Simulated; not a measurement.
Here is the system:

```
Ag
1.0
    2.84910     0.00000     0.00000
   -1.42455     2.46739     0.00000
    0.00000     0.00000     9.47676
Ag
4
Direct
  0.00000   0.00000   0.00000
  0.00000   0.00000   0.50000
  0.33333   0.66667   0.25000
  0.66667   0.33333   0.75000
```

Method: PBEsol, DFPT electron-phonon coupling, linearised Boltzmann equation (plane waves, PAW, scalar-relativistic). How the cell was made: relaxed with this functional, without spin-orbit coupling.

### Question
Predict the intrinsic resistivity at 300 K.

### Answer
1.83 (x), 1.83 (y), 1.88 (z) μΩ·cm.

### Question
And the electrons' mean free path at that temperature?

### Answer
47 (x), 47 (y), 50 (z) nm, weighted by the current that each state carries. Wires not much wider than this gain resistivity from their walls.

A metal at this level (no band gap). Only scattering by harmonic phonons is included (no impurities, grain boundaries, electron-electron scattering or thermal expansion). Spin-orbit coupling is left out. The run warned that the eigensolver left some states short of its tolerance. Halving the electron mesh (32x32x12) moves the resistivity by up to 7 % at 300 K, the mean free path by up to 3 %. Smearing 0.20 eV; phonons on a 6x6x2 q mesh, which this run doesn't test.

Ag (P6_3/mmc) is not the form stable at room temperature and pressure; it is a metastable, high-pressure, high- or low-temperature or hypothetical form.
